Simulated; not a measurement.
Base system: ZnInGaO₄ (space group R3m, No. 160; a = 3.3560 Å, c = 26.1140 Å (hexagonal axes)). This is an ordered model cell with Ga and Zn on separate sites; in the real crystal they share sites at random.

All numbers come from PBE (PAW; 420 eV plane waves; no spin-orbit coupling), earlier PAW set.

Before the change:

| Item | Result |
|---|---|
| Electron mass | 0.17, 0.19, 0.19 mₑ (at Γ) |
| c/a ratio | 7.781 |

The change: a hydrostatic pressure of 2.1 GPa.

Task: What does the calculation give for the electron mass after the change?

Result: The electron mass (principal values) changes from 0.17, 0.19, 0.19 mₑ (at Γ) to 0.18, 0.19, 0.19 mₑ (at Γ). The shift is no larger than the rounding step, so the mass stays nearly the same.

Task: What happens to the c/a ratio?

Result: The c/a ratio stays nearly the same: 7.781 before and 7.779 after. So small a difference is close to the accuracy of the cell relaxation.

The levels and masses belong to the bands next to the band gap. Load acts through the strain it causes; cell and atoms are relaxed under it. Effective masses come from finite differences of ±0.01 Å⁻¹. No phonon test of stability was made.
